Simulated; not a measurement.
The reference is HfO2 in the fluorite structure (space group Fm-3m, No. 225).

```xyz
3
Lattice="0.0000 2.5292 2.5292 2.5292 0.0000 2.5292 2.5292 2.5292 0.0000" Properties=species:S:1:pos:R:3 pbc="T T T"
Hf     0.0000     0.0000     0.0000
O      1.2646     1.2646     1.2646
O      3.7938     3.7938     3.7938
```

Computed with DFT with r2SCAN, PAW potentials and a 500 eV plane-wave cutoff, spin-orbit coupling left out.

For the base:

The band gap is 4.30 eV and the shortest interatomic distance comes out as 2.190 Å.

It is then changed as follows: hydrostatic tension (pressure −1 GPa).

Task: What happens to the band gap?

Result: The band gap shrinks by 0.01 eV to 4.29 eV.

Task: Predict the new shortest interatomic distance.

Result: The shortest interatomic distance goes up by 0.003 Å to 2.193 Å.

With Hf present, leaving out spin-orbit coupling can change the band edges. Load acts through the strain it causes; cell and atoms are relaxed under it. Stability against distortions was not tested. This is not the structure that HfO2 has at room temperature and ambient pressure.
